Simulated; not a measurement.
Input and output of a self-consistent single point for GeSe (Pnma, 8 atoms in the cell).

Level of theory: HSE06 (plane waves, PAW).

```xyz
8
Lattice="11.3990 0.0000 0.0000 0.0000 3.8353 0.0000 0.0000 0.0000 4.7236" Properties=species:S:1:pos:R:3 pbc="T T T"
Ge     1.4716     0.9588     0.5621
Ge     9.9274     2.8765     4.1615
Ge     4.2279     2.8765     2.9239
Ge     7.1711     0.9588     1.7997
Se     9.6809     0.9588     2.4349
Se     1.7181     2.8765     2.2887
Se     7.4175     2.8765     0.0731
Se     3.9814     0.9588     4.6505
```

Reference input (self-consistent single point, DFT, HSE06, plane waves, default PAW files made with PBE): basis.ecutwfc = 420 eV; kpoints.mp_grid.grid = 1 3 3; hamiltonian.xc = hse06; hamiltonian.pseudopotentials = {kind: paw} (the program's default PAW files); scf.occupations.method = gaussian; scf.occupations.width = 0.01 eV. This run's input differs from it in these lines:

```diff
@@ -27,2 +27,3 @@
     width: 0.01
+  algorithm: direct_min
 output:
```

Log, with long lists cut:

```
Error: scf.algorithm: direct_min / scf.convergence.dm_fallback with hamiltonian.xc: <hybrid> without scf.eigensolver.kind.support_functions — direct minimisation on plane waves has no term of exact exchange; use an LDA or a GGA, or take scf.algorithm: direct_min and scf.convergence.dm_fallback out of the deck
```

The program stopped before any SCF iteration. 

The starting cell comes from a database of computed structures (which also holds hypothetical and non-ambient phases and stackings), without a prior relaxation at this level. Its lattice was rescaled by a random factor within 2.5 % of one.

Keys are those of the program.
